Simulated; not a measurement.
Step 2 of the relaxation of Ti vacancy + Al on the Ti site in rock-salt TiC, charge 0: positions (Å) and forces (eV/Å). Calculation: PBE, PAW (plane waves to 420 eV). 4×4×4 shifted k-points, no spin polarisation. The relaxation began from host sites. No random moves were made, so the site's symmetry is held.

```
63
Lattice="8.6661 0.0000 0.0000 0.0000 8.6661 0.0000 0.0000 0.0000 8.6661" Properties=species:S:1:pos:R:3:forces:R:3 pbc="T T T"
Al     0.0000     2.1524     2.1524    0.0000   -0.2338   -0.2338
Ti     2.1476     0.0054     2.1553   -0.1462    0.0288   -0.0871
Ti     2.1476     2.1553     0.0054   -0.1462   -0.0871    0.0288
C      0.0000    -0.0061     2.2100    0.0000   -0.0349    0.2354
C      0.0000     2.2100    -0.0061    0.0000    0.2354   -0.0349
C      2.2027     0.0049     0.0049    0.1350    0.0312    0.0312
C      2.1721     2.1664     2.1664    0.0140   -0.0231   -0.0231
Ti     0.0000     0.0007     4.3249    0.0000    0.0275    0.0043
Ti     0.0000     2.1553     6.5118    0.0000   -0.0723    0.1260
Ti     2.1534     0.0011     6.5132   -0.0829    0.0230    0.0492
Ti     2.1625     2.1672     4.3286   -0.0539   -0.0352   -0.0248
C      0.0000     0.0006     6.4467    0.0000   -0.0257   -0.1354
C      0.0000     2.1628     4.3362    0.0000    0.0724    0.0319
C      2.1635     0.0019     4.3323    0.0258    0.0204   -0.0246
C      2.1661     2.1651     6.5017   -0.0337   -0.0527    0.0356
Ti     0.0000     4.3249     0.0007    0.0000    0.0043    0.0275
Ti     0.0000     6.5118     2.1553    0.0000    0.1260   -0.0723
Ti     2.1625     4.3286     2.1672   -0.0539   -0.0248   -0.0352
Ti     2.1534     6.5132     0.0011   -0.0829    0.0492    0.0230
C      0.0000     4.3362     2.1628    0.0000    0.0319    0.0724
C      0.0000     6.4467     0.0006    0.0000   -0.1354   -0.0257
C      2.1635     4.3323     0.0019    0.0258   -0.0246    0.0204
C      2.1661     6.5017     2.1651   -0.0337    0.0356   -0.0527
Ti     0.0000     4.3260     4.3260    0.0000    0.0270    0.0270
Ti     0.0000     6.5142     6.5142    0.0000    0.0593    0.0593
Ti     2.1669     4.3338     6.4993   -0.0466   -0.0192    0.0232
Ti     2.1669     6.4993     4.3338   -0.0466    0.0232   -0.0192
C      0.0000     4.3354     6.4970    0.0000   -0.0161   -0.0420
C      0.0000     6.4970     4.3354    0.0000   -0.0420   -0.0161
C      2.1650     4.3316     4.3316   -0.0255   -0.0128   -0.0128
C      2.1643     6.5023     6.5023   -0.0483    0.0439    0.0439
Ti     4.3330    -0.0001    -0.0001    0.0000    0.0234    0.0234
Ti     4.3330     2.1666     2.1666    0.0000   -0.0375   -0.0375
Ti     6.5185     0.0054     2.1553    0.1462    0.0288   -0.0871
Ti     6.5185     2.1553     0.0054    0.1462   -0.0871    0.0288
C      4.3330    -0.0009     2.1653    0.0000   -0.0076    0.0399
C      4.3330     2.1653    -0.0009    0.0000    0.0399   -0.0076
C      6.4634     0.0049     0.0049   -0.1350    0.0312    0.0312
C      6.4939     2.1664     2.1664   -0.0140   -0.0231   -0.0231
Ti     4.3330     0.0002     4.3322    0.0000    0.0210   -0.0192
Ti     4.3330     2.1675     6.4995    0.0000   -0.0383    0.0462
Ti     6.5126     0.0011     6.5132    0.0829    0.0230    0.0492
Ti     6.5035     2.1672     4.3286    0.0539   -0.0352   -0.0248
C      4.3330     0.0009     6.5002    0.0000    0.0013   -0.0302
C      4.3330     2.1666     4.3342    0.0000   -0.0079    0.0076
C      6.5026     0.0019     4.3323   -0.0258    0.0204   -0.0246
C      6.5000     2.1651     6.5017    0.0337   -0.0527    0.0356
Ti     4.3330     4.3322     0.0002    0.0000   -0.0192    0.0210
Ti     4.3330     6.4995     2.1675    0.0000    0.0462   -0.0383
Ti     6.5035     4.3286     2.1672    0.0539   -0.0248   -0.0352
Ti     6.5126     6.5132     0.0011    0.0829    0.0492    0.0230
C      4.3330     4.3342     2.1666    0.0000    0.0076   -0.0079
C      4.3330     6.5002     0.0009    0.0000   -0.0302    0.0013
C      6.5026     4.3323     0.0019   -0.0258   -0.0246    0.0204
C      6.5000     6.5017     2.1651    0.0337    0.0356   -0.0527
Ti     4.3330     4.3323     4.3323    0.0000   -0.0160   -0.0160
Ti     4.3330     6.5003     6.5003    0.0000    0.0381    0.0381
Ti     6.4991     4.3338     6.4993    0.0466   -0.0192    0.0232
Ti     6.4991     6.4993     4.3338    0.0466    0.0232   -0.0192
C      4.3330     4.3336     6.4988    0.0000   -0.0043    0.0092
C      4.3330     6.4988     4.3336    0.0000    0.0092   -0.0043
C      6.5010     4.3316     4.3316    0.0255   -0.0128   -0.0128
C      6.5018     6.5023     6.5023    0.0483    0.0439    0.0439
```

The cell's energy here lies 0.025 eV above the relaxed end, reached after 5 steps.
